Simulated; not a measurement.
Run on a single layer of WS2 with vacuum along c (P-6m2, 3 atoms in the cell): relaxation of cell and atoms.

Method of the run: PBEsol, default PAW files made with PBE (plane waves).

The change in words: atoms on their sites; basis.ecutwfc: 420 eV → 295 eV; relax: default → cell and atoms. Reference geometry:
```
WS2
1.0
    3.16760     0.00000     0.00000
   -1.58380     2.74322     0.00000
    0.00000     0.00000    16.86583
W S
1 2
Cartesian
  0.00000   0.00000   0.05001
  0.00000   1.82882  15.31417
  0.00000   1.82882   1.55166
```

Reference input (self-consistent single point, DFT, PBEsol, plane waves, default PAW files made with PBE): basis.ecutwfc = 420 eV; kpoints.mp_grid.grid = 9 9 2; hamiltonian.xc = pbesol; hamiltonian.pseudopotentials = {kind: paw} (the program's default PAW files); scf.occupations.method = fixed. This run's input differs from it in these lines:

Input:
```diff
@@ -6,3 +6,3 @@
   atoms:
-    - { symbol: W, position: [0.000000, 0.000000, 0.002965] }
+    - { symbol: W, position: [0.000000, 0.000000, 0.000000] }
     - { symbol: S, position: [0.333333, 0.666667, 0.908000] }
@@ -10,3 +10,3 @@
 basis:
-  ecutwfc: 420.0
+  ecutwfc: 295.0
 kpoints:
@@ -18,2 +18,4 @@
   occupations: { method: fixed }
+relax:
+  cell: {}
 output:
```

Output (repeated stretches shortened):

```
   [... SCF lines of the steps left out ...]
relax step   1: F+E_penalty+E_count = -12028.95081675 eV  Δ(F+E_penalty+E_count) = +0.000e0 eV  max|allowed force component| = 1.735e-1 eV/Å  Δτ_max = 0.0000 Å  P = -0.125 GPa  Ω = 146.555 Å³  (7 SCF iters, dr2 threshold 1.00e-7 eV, accepted)
relax step   2: F+E_penalty+E_count = -12028.97066443 eV  Δ(F+E_penalty+E_count) = -1.985e-2 eV  max|allowed force component| = 2.328e-1 eV/Å  Δτ_max = 0.0350 Å  P = +0.276 GPa  Ω = 142.613 Å³  energy of the carried Pulay correction = +2.538e-2 eV  [...]
   [... lines left out ...]
relax step   6: F+E_penalty+E_count = -12028.95778551 eV  Δ(F+E_penalty+E_count) = -9.272e-4 eV  max|allowed force component| = 1.324e-3 eV/Å  Δτ_max = 0.0004 Å  P = -0.009 GPa  Ω = 145.088 Å³  energy of the carried Pulay correction = +8.710e-4 eV  [...]
relax step   7: F+E_penalty+E_count = -12028.95652853 eV  Δ(F+E_penalty+E_count) = +1.257e-3 eV  max|allowed force component| = 1.111e-3 eV/Å  Δτ_max = 0.0000 Å  P = -0.012 GPa  Ω = 145.088 Å³  stress off target by 1.48e-2 GPa  SCF on the basis [...]
basis re-selected at this cell: Δ(F+E_penalty+E_count) = +1.257e-3 eV, ΔP = -0.003 GPa vs the last step
the relaxation is at rest under the 12 symmetry operations that the run kept from its start: a minimum is not shown …
Free energy (F): -12028.956529 eV
Internal energy: -12028.956529 eV  (E = F + TS)
E sigma→0 (E₀):  -12028.956529 eV
Fermi energy:    0.392172 eV
--- Forces (eV/Å), atoms counted from 1 ---
  atom   1  W      0.00000000     0.00000000    -0.00000000
  atom   2  S     -0.00000000    -0.00000000     0.00111109
   [... lines left out ...]
  cell:  # Å, volume = 145.0879 Å³
   [... lines left out ...]
    - [-1.5737579112102977, 2.7258286610297056, -1.8644733816099329e-19]
    - [0.0, -1.1463112979643122e-18, 16.910825691612608]
  atoms:
    - { symbol: W, position: [3.700745180069162e-17, 3.2895477418686415e-17, 4.3297517355468366e-35] }
    - { symbol: S, position: [0.33333333333333337, 0.6666666666666667, 0.9073120407155962] }
    - { symbol: S, position: [0.33333333333333337, 0.6666666666666667, 0.09268795928440395] }
```

The run converged. 

Summary of the result:
```
Property                                                                                                                Value
------------------------------------------------  ---------------------------------------------------------------------------
Free energy E − TS (on the zero of these files)                                                                -12028.9565 eV
Top of the valence band (on the code's own zero)                                                                      0.39 eV
Gap on the k-point mesh                                                                                               1.93 eV
Pressure                                                                                                            -0.01 GPa
Largest force (vector length)                                                                                      0.001 eV/Å
Final cell                                        a = 3.148 Å, b = 3.148 Å, c = 16.911 Å, α = 90.00°, β = 90.00°, γ = 120.00°
Final volume per atom                                                                                                48.36 Å³
Relaxation steps                                                                                                            7
```

The starting cell comes from a database of computed structures (which also holds hypothetical and non-ambient phases and stackings), without a prior relaxation at this level. Its lattice was rescaled by up to half a per cent. Spin-orbit coupling is off. The relaxation also frees c, which mostly spans vacuum, so the final c, the volume per atom and the pressure are those of the cell with its vacuum, not properties of the layer or of bulk WS2. The relaxation keeps the symmetry of its start, so its end need not be a minimum. The program's pressure includes its estimate of the finite-basis (Pulay) stress. Without the estimate this run gives -1.04 GPa. The cutoff lies below the one recommended for these files.
